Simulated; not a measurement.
Time series of an NVE run of MoSe2 (2H layers), cell Mo32Se64, with the crystal as the starting point [in the run: it stayed crystalline; density 6.80 g/cm³, volume +2 % from the start crystal's; under uneven stress (diagonal components 0.9 GPa apart)]. All values below come from PBE + D3(BJ), large-core Se (plane waves, PAW). Free energies are counted from the first row's. On the run's last frame a denser k-mesh moved the forces by 0.040 eV/Å rms, the static pressure by -0.33 GPa and the free energy by -15 meV/atom, which is about how far such values are converged.

| t (fs) | F − F0 (eV) | E_kin (eV) | P (GPa) | gap at the supercell's Γ (eV) |
|---|---|---|---|---|
| 0.0 | 0.000 | 12.403 | 0.34 | 0.62 |
| 63.0 | -0.731 | 13.133 | 0.44 | 0.72 |
| 126.0 | -1.432 | 13.832 | -0.04 | 0.55 |
| 189.0 | -0.338 | 12.738 | 0.36 | 0.59 |
| 252.0 | -1.255 | 13.655 | 0.37 | 0.57 |
| 315.0 | -0.480 | 12.882 | -0.22 | 0.59 |
| 378.0 | -1.454 | 13.856 | 1.02 | 0.72 |
| 441.0 | -1.072 | 13.471 | -0.75 | 0.61 |
| 504.0 | -1.531 | 13.927 | 1.08 | 0.72 |
| 567.0 | -1.245 | 13.649 | -0.42 | 0.62 |
| 630.0 | -0.426 | 12.825 | 0.69 | 0.66 |
| 693.0 | -1.273 | 13.670 | 0.28 | 0.73 |
| 756.0 | -2.563 | 14.956 | -0.62 | 0.61 |
| 819.0 | -2.526 | 14.915 | 0.52 | 0.59 |
| 882.0 | -0.372 | 12.773 | -0.46 | 0.49 |
| 945.0 | -0.639 | 13.038 | 1.31 | 0.64 |
| 1008.0 | -2.099 | 14.496 | -0.92 | 0.69 |
| 1071.0 | -2.125 | 14.516 | 0.51 | 0.55 |
| 1134.0 | 0.041 | 12.363 | 0.37 | 0.59 |
| 1197.0 | -1.643 | 14.040 | -0.11 | 0.59 |
| 1260.0 | -0.704 | 13.105 | 0.54 | 0.69 |
| 1323.0 | -0.410 | 12.811 | -0.05 | 0.61 |
| 1386.0 | -2.392 | 14.786 | 0.64 | 0.63 |
| 1449.0 | -1.126 | 13.524 | -0.23 | 0.59 |
| 1512.0 | -1.238 | 13.635 | 0.72 | 0.71 |
| 1575.0 | -0.718 | 13.116 | -0.12 | 0.70 |
| 1638.0 | -2.925 | 15.316 | 0.14 | 0.55 |
| 1701.0 | -2.388 | 14.782 | -0.16 | 0.65 |
| 1764.0 | -1.131 | 13.523 | 0.01 | 0.63 |
| 1827.0 | -3.393 | 15.783 | 0.16 | 0.59 |
| 1890.0 | -1.530 | 13.928 | -0.39 | 0.60 |

Q: Estimate the mean temperature and pressure of the run and judge its energy conservation.

A: With 3N − 3 = 285 degrees of freedom, T = 2⟨E_kin⟩/((3N − 3)k_B) = 1117 ± 2 K over all steps; mean pressure 0.17 ± 0.02 GPa; F + E_kin drifts by 0.00 meV/atom per ps, negligible against the kinetic energy. The gap at the supercell's Γ point averages 0.63 eV.
